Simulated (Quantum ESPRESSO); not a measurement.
# Worked example: self-consistent single point of Nb3Sn (Pm-3n, 8 atoms in the cell) in Quantum ESPRESSO

Method of the run: PBE, GBRV 1.5 ultrasoft (PBE) pseudopotentials (plane waves; Quantum ESPRESSO).

Input:

```fortran
&CONTROL
   calculation = 'scf'
   prefix = 'Nb3Sn'
   outdir = './tmp'
   pseudo_dir = './'
   tprnfor = .true.
   tstress = .true.
/
&SYSTEM
   ibrav = 0
   nat = 8
   ntyp = 2
   ecutwfc = 40
   ecutrho = 320
   occupations = 'smearing'
   smearing = 'methfessel-paxton'
   degauss = 0.0073499
/
&ELECTRONS
   conv_thr = 1.0d-10
   mixing_beta = 0.4
/
ATOMIC_SPECIES
Nb    92.9064  nb_pbe_v1.uspp.F.UPF
Sn   118.7100  sn_pbe_v1.4.uspp.F.UPF
ATOMIC_POSITIONS {crystal}
Nb    0.250000000    0.000000000    0.500000000
Nb    0.750000000    0.000000000    0.500000000
Nb    0.500000000    0.750000000    0.000000000
Nb    0.500000000    0.250000000    0.000000000
Nb    0.000000000    0.500000000    0.750000000
Nb    0.000000000    0.500000000    0.250000000
Sn    0.000000000    0.000000000    0.000000000
Sn    0.500000000    0.500000000    0.500000000
K_POINTS {automatic}
4 4 4  0 0 0
CELL_PARAMETERS {bohr}
  10.018692965     0.000000000     0.000000000
   0.000000000    10.018692965     0.000000000
   0.000000000     0.000000000    10.018692965
```

The program printed (abridged):

```
     Message from routine setup:
     using ibrav=0 with symmetry is DISCOURAGED, use correct ibrav instead
     G-vector sticks info
     --------------------
     sticks:   dense  smooth     PW     G-vecs:    dense   smooth      PW
     Sum        2561    1281    373                97377    34457    5449

     bravais-lattice index     =            0
     lattice parameter (alat)  =      10.0187  a.u.
     unit-cell volume          =    1005.6184 (a.u.)^3
     number of atoms/cell      =            8
     number of atomic types    =            2
     number of electrons       =       106.00
     number of Kohn-Sham states=           64
     kinetic-energy cutoff     =      40.0000  Ry
     charge density cutoff     =     320.0000  Ry
     scf convergence threshold =      1.0E-10
     mixing beta               =       0.4000
     number of iterations used =            8  plain     mixing
     Exchange-correlation=  SLA  PW   PBX  PBC
                           (   1   4   3   4   0   0   0)

     crystal axes: (cart. coord. in units of alat)
               a(1) = (   1.000000   0.000000   0.000000 )
               a(2) = (   0.000000   1.000000   0.000000 )
               a(3) = (   0.000000   0.000000   1.000000 )

     reciprocal axes: (cart. coord. in units 2 pi/alat)
               b(1) = (  1.000000  0.000000  0.000000 )
               b(2) = (  0.000000  1.000000  0.000000 )
               b(3) = (  0.000000  0.000000  1.000000 )

     ./nb_pbe_v1.uspp.F.UPF
     Pseudo is Ultrasoft + core correction, Zval = 13.0
     Using radial grid of  887 points,  6 beta functions with:
     Q(r) pseudized with  6 coefficients,  rinner =    1.000   1.000   1.000
                                                       1.000   1.000

     ./sn_pbe_v1.4.uspp.F.UPF
     Pseudo is Ultrasoft + core correction, Zval = 14.0
     Using radial grid of  891 points,  6 beta functions with:
     Q(r) pseudized with  8 coefficients,  rinner =    1.350   1.350   1.350
                                                       1.350   1.350

     atomic species   valence    mass     pseudopotential
     Nb               13.00    92.90640     Nb( 1.00)
     Sn               14.00   118.71000     Sn( 1.00)

     48 Sym. Ops., with inversion, found (24 have fractional translation)

   Cartesian axes

     site n.     atom                  positions (alat units)
         1        Nb     tau(   1) = (   0.2500000   0.0000000   0.5000000  )
         2        Nb     tau(   2) = (   0.7500000   0.0000000   0.5000000  )
         3        Nb     tau(   3) = (   0.5000000   0.7500000   0.0000000  )
         4        Nb     tau(   4) = (   0.5000000   0.2500000   0.0000000  )
         5        Nb     tau(   5) = (   0.0000000   0.5000000   0.7500000  )
         6        Nb     tau(   6) = (   0.0000000   0.5000000   0.2500000  )
         7        Sn     tau(   7) = (   0.0000000   0.0000000   0.0000000  )
         8        Sn     tau(   8) = (   0.5000000   0.5000000   0.5000000  )

     number of k points=    10  Methfessel-Paxton smearing, width (Ry)=  0.0073
                       cart. coord. in units 2pi/alat
        k(    1) = (   0.0000000   0.0000000   0.0000000), wk =   0.0312500
        k(    2) = (   0.0000000   0.0000000   0.2500000), wk =   0.1875000
        k(    3) = (   0.0000000   0.0000000  -0.5000000), wk =   0.0937500
   [... 7 lines left out ...]

     Dense  grid:    97377 G-vectors     FFT dimensions: (  60,  60,  60)

     Smooth grid:    34457 G-vectors     FFT dimensions: (  48,  48,  48)

     Initial potential from superposition of free atoms

     starting charge     103.9835, renormalised to     106.0000

     Self-consistent Calculation

     iteration #  1     ecut=    40.00 Ry     beta= 0.40
     Davidson diagonalization with overlap
     ethr =  1.00E-02,  avg # of iterations =  2.1

     total energy              =   -1026.05249734 Ry
     estimated scf accuracy    <       1.51009120 Ry

     iteration #  2     ecut=    40.00 Ry     beta= 0.40
     Davidson diagonalization with overlap
     ethr =  1.42E-03,  avg # of iterations =  2.0

     total energy              =   -1026.12671046 Ry
     estimated scf accuracy    <       0.17994093 Ry

     iteration #  3     ecut=    40.00 Ry     beta= 0.40
     Davidson diagonalization with overlap
     ethr =  1.70E-04,  avg # of iterations =  3.6

     total energy              =   -1026.16840498 Ry
     estimated scf accuracy    <       0.01514834 Ry

   [... 12 blocks of this kind left out ...]

     iteration # 16     ecut=    40.00 Ry     beta= 0.40
     Davidson diagonalization with overlap
     ethr =  2.88E-12,  avg # of iterations =  2.3

     total energy              =   -1026.17450342 Ry
     estimated scf accuracy    <          3.5E-10 Ry

     iteration # 17     ecut=    40.00 Ry     beta= 0.40
     Davidson diagonalization with overlap
     ethr =  3.33E-13,  avg # of iterations =  4.4

     End of self-consistent calculation

          k = 0.0000 0.0000 0.0000 (  4337 PWs)   bands (ev):

   -37.3852 -37.3157 -37.3157 -37.1006 -37.1006 -37.1006 -14.3021 -14.3021
   -14.1587 -13.5803 -13.5803 -13.5803 -13.2349 -13.2349 -13.2349 -13.2160
   -13.2160 -13.2160 -13.1250 -13.1250 -13.1250 -12.5607 -12.5607 -12.5607
    -3.6168  -3.6168  -3.6028  -3.6028  -3.5788  -3.5788  -3.5788  -3.5758
    -3.5758  -3.5758   7.9788   9.4886  13.6344  13.6344  13.6344  14.0044
    14.0044  14.0044  14.3994  14.3994  14.8899  15.3841  15.3841  15.3841
    15.8724  16.6806  16.6806  16.6806  17.1492  17.1492  19.5778  19.5778
    19.5778  19.6263  20.6430  20.6430  20.7972  20.7974  20.9424  20.9427

          k = 0.0000 0.0000 0.2500 (  4300 PWs)   bands (ev):

   -37.3694 -37.3233 -37.2905 -37.1354 -37.1006 -37.1006 -14.2928 -14.2457
   -14.0060 -13.5747 -13.5747 -13.5218 -13.2805 -13.2805 -13.2678 -13.2189
   -13.1603 -13.1603 -13.1412 -13.1393 -13.1393 -12.8282 -12.5614 -12.5614
    -3.6158  -3.6120  -3.6054  -3.6024  -3.5842  -3.5842  -3.5786  -3.5766
    -3.5766  -3.5764   8.3056   9.3852  13.2050  13.5044  13.7430  13.7430
    14.1749  14.1749  14.5300  15.0937  15.2470  15.3619  15.4039  15.4039
    16.0380  16.6323  16.7038  16.7038  17.2185  17.2252  18.8906  19.4001
    19.4001  20.1146  20.1278  20.2397  20.4542  20.4543  20.4833  20.7736

   [... 8 blocks of this kind left out ...]

     the Fermi energy is    17.2486 ev

!    total energy              =   -1026.17450342 Ry
     estimated scf accuracy    <          4.0E-12 Ry
     smearing contrib. (-TS)   =      -0.00119732 Ry
     internal energy E=F+TS    =   -1026.17330610 Ry

     The total energy is F=E-TS. E is the sum of the following terms:
     one-electron contribution =    -174.91671245 Ry
     hartree contribution      =     154.14719770 Ry
     xc contribution           =    -197.00263290 Ry
     ewald contribution        =    -808.40115845 Ry

     convergence has been achieved in  17 iterations

     Forces acting on atoms (cartesian axes, Ry/au):

     atom    1 type  1   force =    -0.00000000    0.00000000    0.00000000
   [... zero for the other atoms too ...]

     Total force =     0.000000     Total SCF correction =     0.000000

          total   stress  (Ry/bohr**3)                   (kbar)     P=        9.40
   0.00006391   0.00000000   0.00000000            9.40        0.00        0.00
   0.00000000   0.00006391   0.00000000            0.00        9.40        0.00
   0.00000000   0.00000000   0.00006391            0.00        0.00        9.40

   JOB DONE.
```

The run converged in 17 iterations.

The starting cell comes from a database of computed structures (which also holds hypothetical and non-ambient phases and stackings), without a prior relaxation at this level. Its lattice was rescaled by a random factor within 2.5 % of one. Spin polarisation is off.

Cost on one core of a shared machine: roughly 90 s.
